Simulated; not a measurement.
Structure of amorphous Si₂₄O₅₆B₂P₂ (periodic cell):

```xyz
84
Lattice="10.7716 0.0000 0.0000 0.0000 10.7716 0.0000 0.0000 0.0000 10.7716" Properties=species:S:1:pos:R:3 pbc="T T T"
Si     8.6028     8.9444     0.6847
Si     6.6976     4.9760     3.6675
Si     6.4654     0.9589     6.0436
Si     0.8912     2.4481     0.8421
Si     8.6600     1.7700     7.9138
Si     9.1681     1.4800     5.0305
Si     0.6452    10.0455     0.7499
Si     5.9592    10.5233     1.2596
Si     4.5131     9.6324     6.7110
Si     0.1705     3.6569     3.6992
Si     2.3426     2.9289     9.1288
Si     3.5295     8.7872     1.3273
Si     8.9780     3.2697    10.4011
Si     9.8503     9.9573     9.0025
Si     2.6757     5.7460     9.3039
Si     2.6521     7.3661     6.6219
Si     5.1794     4.8700    10.7020
Si     9.2397     5.9798     5.0409
Si     2.5986     4.7704     4.9097
Si    10.5559     7.9382     6.8475
Si     4.5599     9.6696     9.6478
Si     2.9777     0.8596     8.2404
Si     6.6797     2.7014     1.3684
Si     7.9922     6.1148    10.3873
O      2.2585     2.7851     0.0136
O      3.0337     6.7841     8.0493
O      1.9149     4.3917     8.5995
O      4.5045     2.8148     3.6345
O      4.1489     8.4216    10.6301
O      6.3974     5.9365    10.6868
O      8.1028     2.3477     0.6521
O      7.2112     1.1233     7.4802
O     10.0219     9.4193     1.3961
O      5.4544     6.0461     3.2972
O      0.4544     9.8477     9.8927
O      4.2061     5.0042     9.4616
O      0.7814     0.8500     1.2016
O     10.2613     5.0896     4.1088
O      1.9937     9.3049     1.3303
O      5.6712    10.5884    10.4137
O      4.6203     9.8498     1.9711
O      4.2438     5.2329     1.2679
O      8.7765     5.4126     6.5343
O      9.5119     0.7457     8.7979
O      6.1428     1.2539     1.8830
O      9.9214     7.4418     5.3965
O      7.8909     5.9561     4.1044
O      5.2685     2.0958     6.0137
O      6.9734     3.8877     2.4996
O      0.6997     3.3853     2.1858
O      3.1965    10.5389     9.4394
O      3.6209     7.4659     2.3547
O      9.8744     9.2657     7.5162
O      8.1421     6.1556     8.7501
O      7.3211     9.6336     1.4227
O      2.0284     6.3669    10.5656
O      5.7590    10.2787     5.8614
O      2.2048     6.1440     5.6264
O      5.7013     3.3619     0.2392
O      8.8214     4.8101     0.0991
O      3.8667     8.3058     6.0099
O      9.8467     2.4792     3.9743
O     10.5106     2.8306    10.5382
O      6.2268     4.1518     5.0192
O     10.2834     6.6964     7.8813
O      3.0252     5.2863     3.3819
O      1.3387     8.3300     6.6672
O      8.4718     7.3185     0.5993
O      8.6155     9.3615     9.8737
O      1.5213     1.6341     8.3800
O      8.0755     8.9422     3.9886
O      7.5403     1.3044     4.8525
O      3.3822     0.0587     6.8715
O      1.4741     3.6309     4.7065
O      3.7999     2.2568     8.6187
O      5.1030     9.2096     8.1854
O      3.8539     4.1054     5.7398
O      8.4913     3.1014     8.8357
O      9.7522    10.7203     4.7162
O      9.4801     2.0426     6.5171
B      9.0647     6.0472     7.7443
B      8.9118     9.7710     4.3140
P      4.9336     3.2174     4.9869
P      4.0866     6.0167     2.5470
```

Computed with PBE, scalar-relativistic without spin-orbit coupling (plane waves to 420 eV, PAW).

The cell was made by melting and quenching with the CHGNet potential and then relaxed with DFT. O atoms were pushed apart under 1.9 Å during the dynamics, to hinder bonds among them. The hot cell started wider than the set density and was brought back towards it in steps. It is the lowest in DFT energy of 2 quenches. It is a model cell: composition and starting density were chosen by hand, and all elements were melted together. No dispersion term was used. Its density started from a set value of 2.20 and ended at 2.20 g/cm³. Cooling (nominally 400 K/ps over its main leg) ran many orders faster than in experiment, which tends to leave more defects and strain. A cell of this size samples the disorder only roughly. The volume was held where the preparation left it, at a PBE pressure of 0.7 GPa. Stress components on the final sampling reach 1.9 GPa.

Cut-offs for bonds: Si-Si 2.60 Å, Si-O 1.90 Å, Si-B 2.28 Å, Si-P 2.55 Å, O-O 1.58 Å, O-B 1.80 Å, O-P 2.08 Å, B-B 1.97 Å, B-P 2.23 Å, P-P 2.50 Å. Two cations that share two anions don't count as bonded, nor two that share one unless they lie closer than Si-Si 2.38 Å, Si-B 2.09 Å, Si-P 2.33 Å, B-B 1.80 Å, B-P 2.04 Å, P-P 2.29 Å.

Problem. Give the coordination numbers, mean bond lengths and angles.

Solution. 
```json
{
 "Mean coordination of Si by anions": "4.00 (24 with 4)",
 "Mean coordination of O": "1.95 (3 with 1, 53 with 2)",
 "Mean coordination of B by anions": "2.50 (1 with 2, 1 with 3)",
 "Mean coordination of P by anions": "4.00 (2 with 4)",
 "Mean Si-O bond": "1.639 Å (spread 0.025 Å, 96 counted)",
 "Mean O-P bond": "1.544 Å (spread 0.038 Å, 8 counted)",
 "Mean O-B bond": "1.341 Å (spread 0.064 Å, 5 counted)",
 "Bond angle at Si": "mean 109.4°, spread 5.4°",
 "Bond angle at O": "mean 132.9°, spread 14.0°",
 "Bond angle at P": "mean 109.3°, spread 4.8°"
}
```

Problem. Which atoms depart from the most common coordination of their element?

Solution. O28 has 1 (P83 1.47 Å); O56 has 1 (Si15 1.55 Å); O71 has 1 (B82 1.22 Å); B82 has 2 (O71 1.22 Å, O79 1.33 Å).

Problem. List the pairs of like atoms that count as bonded by the rules above.

Solution. There are none by these rules.

Problem. What Bader charges do the atoms carry, from a run on the zone centre alone?

Solution. Means (range): Si +3.27 e (+3.21 to +3.29), O -1.62 e (-1.65 to -1.45), B +2.31 e (+2.24 to +2.37), P +3.79 e (+3.74 to +3.84).
```
atom  charge (e)
----  ----------
Si1        +3.28
Si2        +3.28
Si3        +3.28
Si4        +3.29
Si5        +3.29
Si6        +3.28
Si7        +3.28
Si8        +3.28
Si9        +3.27
Si10       +3.29
Si11       +3.23
Si12       +3.28
Si13       +3.29
Si14       +3.28
Si15       +3.21
Si16       +3.28
Si17       +3.29
Si18       +3.27
Si19       +3.29
Si20       +3.27
Si21       +3.27
Si22       +3.24
Si23       +3.28
Si24       +3.29
O25        -1.63
O26        -1.65
O27        -1.64
O28        -1.47
O29        -1.64
O30        -1.65
O31        -1.64
O32        -1.64
O33        -1.63
O34        -1.59
O35        -1.63
O36        -1.63
O37        -1.64
O38        -1.64
O39        -1.63
O40        -1.64
O41        -1.63
O42        -1.60
O43        -1.60
O44        -1.65
O45        -1.63
O46        -1.63
O47        -1.62
O48        -1.59
O49        -1.65
O50        -1.63
O51        -1.65
O52        -1.58
O53        -1.64
O54        -1.61
O55        -1.64
O56        -1.55
O57        -1.62
O58        -1.65
O59        -1.64
O60        -1.64
O61        -1.63
O62        -1.64
O63        -1.65
O64        -1.59
O65        -1.62
O66        -1.59
O67        -1.64
O68        -1.63
O69        -1.65
O70        -1.61
O71        -1.45
O72        -1.64
O73        -1.64
O74        -1.63
O75        -1.61
O76        -1.64
O77        -1.58
O78        -1.63
O79        -1.63
O80        -1.64
B81        +2.37
B82        +2.24
P83        +3.74
P84        +3.84
```
